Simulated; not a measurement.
# bcc W: the defect Ge on the W site

Calculation: PBE, PAW (plane waves to 420 eV). Set-up: 54-site cell; 4×4×4 shifted k-points; start: the W site; no spin–orbit coupling; not converged in cell size; the relaxation kept the symmetry of the starting site.

Neighbours after relaxation, in Å: of the Ge atom: W 2.78, W 2.78, W 2.78, W 2.78, W 2.78, W 2.78, W 2.78, W 2.78 (the whole first shell of a bcc site).

Formation energies E_f are those of the neutral cell. Chemical conditions: host crystal and elements as references (Δμ(W) = 0.00 eV, Δμ(Ge) = 0.00 eV; Ge taken from its element, since no compound that bounds it was computed at this level; only phases computed here count, gases as isolated molecules at 0 K). Reference phases: Ge: germanium, W: bcc W.

```
charge         moment (μB)  point group  largest move off a lattice site (Å)  E_f, host crystal and elements as references (eV)
------  ------------------  -----------  -----------------------------------  -------------------------------------------------
0       not spin-polarised           Oh                                 0.02                                               0.98
```

Point groups are those of the whole cell at tolerances of 0.03 and 0.1 Å ("near" where only the looser one holds); none is given for unsettled states.

All states together cost around 6 core-minutes (rough).
